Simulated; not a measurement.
Troubleshooting the program: a failed run on a (101) slab of FeS (cut from a parent of space group no. 129; 16 atoms in the cell). The aim is a self-consistent single point with DFT, PBE, plane waves, default PAW files.

Cell that was meant: a = 3.5924 Å, b = 6.3766 Å, c = 23.1834 Å, α = 90.00°, β = 90.00°, γ = 90.00°.

Part of the input:

Input:
```yaml
    - [0.00000000, 6.37658900, 0.00000000]
    - [0.00000000, 0.00000000, 23.18340000]
  atoms:
    - { symbol: Fe, position_ang: [0.50000078, 0.66639819, 0.35711709] }
    - { symbol: Fe, position_ang: [0.00000000, 0.82509873, 0.29310773] }
    - { symbol: Fe, position_ang: [0.50000078, 0.34899709, 0.48513583] }
    - { symbol: Fe, position_ang: [0.00000000, 0.50769764, 0.42112646] }
    - { symbol: Fe, position_ang: [0.50000078, 0.03160238, 0.61317775] }
    - { symbol: Fe, position_ang: [0.00000000, 0.19030292, 0.54914520] }
    - { symbol: Fe, position_ang: [0.50000078, 0.71420347, 0.74119648] }
    - { symbol: Fe, position_ang: [0.00000000, 0.87290402, 0.67718711] }
    - { symbol: S, position_ang: [0.00000000, 0.14222982, 0.25879629] }
    - { symbol: S, position_ang: [0.50000078, 0.66666600, 0.26338661] }
    - { symbol: S, position_ang: [0.00000000, 0.82483092, 0.38683821] }
    - { symbol: S, position_ang: [0.50000078, 0.34926491, 0.39140534] }
    - { symbol: S, position_ang: [0.00000000, 0.50742982, 0.51485695] }
    - { symbol: S, position_ang: [0.50000078, 0.03187019, 0.51944726] }
    - { symbol: S, position_ang: [0.00000000, 0.19003511, 0.64287568] }
    - { symbol: S, position_ang: [0.50000078, 0.71447129, 0.64746600] }
basis:
  ecutwfc: 420.0 eV
kpoints:
```

Output (repeated stretches shortened):

```
WARN dft: RAYON_NUM_THREADS=1 ignored (pool sized by the plan → 1); use --threads N
Pseudopotentials: kind: paw
Pseudopotential: Fe, paw, valence charge 16
Pseudopotential: S, paw, valence charge 6
Error: SCF: the overlap matrix is not positive definite, so this SCF or pass stopped before solving anything: energies and bands computed with it would not be physical. With PAW pseudopotential files every eigenvalue of that matrix must be above 0; at 14 of 14 k-points the lowest is not, and the worst, at k-point 11 (counted from zero), is -6.3e-1 (as computed, with no allowance for rounding). The cause is the files, the structure or the cutoff, not the eigensolver. Where the projector spheres of two atoms overlap (a projector without an augmentation charge has none), move the closest atoms apart or use files with smaller projector spheres; norm-conserving files [...]
```

Problem. From the messages shown, name the fault and mend the input.

Solution. The fault is this: fractional positions typed under position_ang; here the program stops on it instead of giving results. To fix it, make label and numbers agree, by changing either. The program stopped before any SCF iteration.

On the sound input: the starting cell comes from a database of computed structures (which also holds hypothetical and non-ambient phases and stackings), without a prior relaxation at this level. The slab is cut from that crystal, and its faces are unrelaxed. Spin polarisation is off, so a magnetic state, if there is one, cannot be reached. The two faces of this cut differ, and no dipole correction was used. Forces in this geometry exceed 1 eV/Å.
